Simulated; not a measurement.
Relaxation of the outer planes of the (211) (indexed on the two-atom tetragonal cell) surface of TiAl in its 1x1 cell (cut with top plane Al + Ti, bottom plane Al + Ti), outermost plane spacing 1.21 Å in the ideal cut.

Method: PBE (plane waves to 420 eV, PAW).

Set-up: 18 atoms, Al9Ti9, 9.7 Å thick at the start (thin: gaps and levels are the slab's own); mesh 8x7x1; 0.1 eV smearing; dipole correction on; all atoms relaxed; symmetry of the start imposed; no spin, no spin-orbit, no U.

```json
[
 {"plane": "1", "atoms": "Ti + Al", "bulk spacing to the next (Å)": "1.207", "relaxed spacing (Å)": "1.080", "change (%)": "-10.5", "rumpling (Å)": "0.07 (Al outermost)"},
 {"plane": "2", "atoms": "Ti + Al", "bulk spacing to the next (Å)": "1.207", "relaxed spacing (Å)": "1.239", "change (%)": "2.7", "rumpling (Å)": "0.03 (Al outermost)"}
]
```
